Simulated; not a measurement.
Starting geometry of a relaxation of a model of amorphous As48, as a machine-learned potential (CHGNet) left it. It is a model cell: composition and starting density were chosen by hand, and all elements were melted together.

```
As
1.0
   11.00548     0.00000     0.00000
    0.00000    11.00548     0.00000
    0.00000     0.00000    11.00548
As
48
Direct
  0.02055   0.26213   0.56635
  0.33063   0.88286   0.34949
  0.33760   0.68007   0.86763
  0.27329   0.99640   0.68124
  0.55053   0.82803   0.08448
  0.11432   0.89918   0.88679
  0.99518   0.93151   0.55594
  0.83563   0.47871   0.75550
  0.64105   0.98496   0.21389
  0.19639   0.81500   0.57290
  0.54322   0.99946   0.87561
  0.15990   0.33472   0.14795
  0.95266   0.33787   0.23537
  0.71795   0.28709   0.45273
  0.48244   0.71822   0.26429
  0.89089   0.72971   0.57053
  0.15469   0.94085   0.22003
  0.45021   0.45265   0.30449
  0.75594   0.23201   0.01811
  0.23954   0.63468   0.06757
  0.38372   0.47904   0.77651
  0.90814   0.98901   0.80555
  0.74794   0.45488   0.96988
  0.48129   0.93867   0.66360
  0.69542   0.77425   0.67495
  0.26186   0.20560   0.84799
  0.64592   0.83263   0.38101
  0.09719   0.48170   0.98555
  0.81346   0.26690   0.65962
  0.43179   0.29657   0.57962
  0.55288   0.12269   0.50572
  0.18352   0.49054   0.49392
  0.07031   0.78733   0.08247
  0.60145   0.21221   0.85284
  0.74091   0.86755   0.88821
  0.90973   0.52416   0.10791
  0.57865   0.45644   0.49007
  0.13791   0.71006   0.76593
  0.29785   0.32203   0.39750
  0.97270   0.44195   0.43605
  0.15546   0.38847   0.70659
  0.95114   0.95453   0.33995
  0.45361   0.07056   0.30515
  0.41895   0.32953   0.94302
  0.93884   0.19940   0.89086
  0.84914   0.75164   0.34193
  0.12180   0.15019   0.02133
  0.63402   0.56139   0.72161
```

Calculation: PBE-D3(BJ), scalar-relativistic without spin-orbit coupling (plane waves to 420 eV, PAW). Sampling: one k-point at (1/4, 1/4, 1/4); Fermi-Dirac width 0.05 eV; no spin polarisation. The cell may change its volume and shape.

Bonds are counted up to As-As 2.76 Å.

### Question
What does the relaxation do?

### Answer
The energy falls by 149 meV/atom in 29 steps, and the largest force component goes from 0.75 to 0.024 eV/Å. Self-consistency was reached. The volume changes by -20.4 %, to 1060.6 Å³ (the energy change holds a step of up to some meV/atom where a fresh plane-wave basis is taken at the new cell). Stress components of up to 0.0 GPa stay. Mean coordination at one set of cut-offs (metal atoms count anions alone where O, N, F or Cl are present): As 2.83 to 3.12.

### Question
How do the atoms move (Å, apart from the cell's own change and a common shift)?

### Answer

```
atom     dx     dy     dz
----  -----  -----  -----
As18   0.67  -0.92  -1.07
As5    0.25  -1.28  -0.53
As15  -0.25  -1.20  -0.59
As4   -0.24   0.61  -1.18
As17  -1.04   0.58   0.12
As20  -0.01   1.16   0.03
As36   0.82   0.33   0.72
As39  -0.39  -0.82   0.47
As27  -0.85  -0.56  -0.05
As12   0.78   0.13   0.62
As42  -0.91  -0.10   0.14
As28   0.73   0.28   0.49
As41  -0.19  -0.30   0.84
As9   -0.47  -0.70  -0.17
As46  -0.68  -0.46  -0.23
As33  -0.68   0.31  -0.37
As23   0.32   0.38   0.66
As2   -0.77   0.29  -0.08
As32   0.71   0.33  -0.08
As47   0.67  -0.14   0.34
As40   0.37   0.05   0.56
As45   0.36   0.21   0.52
As21  -0.40   0.29  -0.43
As8    0.10   0.36   0.52
As44   0.39   0.48   0.05
As3    0.18   0.59  -0.06
As16  -0.22  -0.56  -0.12
As10   0.12  -0.57  -0.14
As43  -0.35   0.06  -0.42
As31   0.32  -0.24  -0.34
As34   0.26   0.38  -0.23
As38  -0.42  -0.22  -0.19
As24  -0.15  -0.11  -0.47
As1    0.32  -0.36   0.02
As35  -0.11   0.46   0.08
As22  -0.06   0.37  -0.29
As19   0.12   0.22   0.38
As13   0.37   0.02   0.21
As11  -0.21   0.30  -0.22
As7    0.07  -0.40  -0.05
As30   0.29  -0.21   0.17
As29   0.18   0.17   0.29
As6   -0.15   0.18  -0.24
As14   0.22   0.24   0.00
As26   0.29  -0.12   0.06
As25  -0.17   0.23  -0.12
As48  -0.14   0.18   0.21
As37  -0.03   0.10   0.15
```
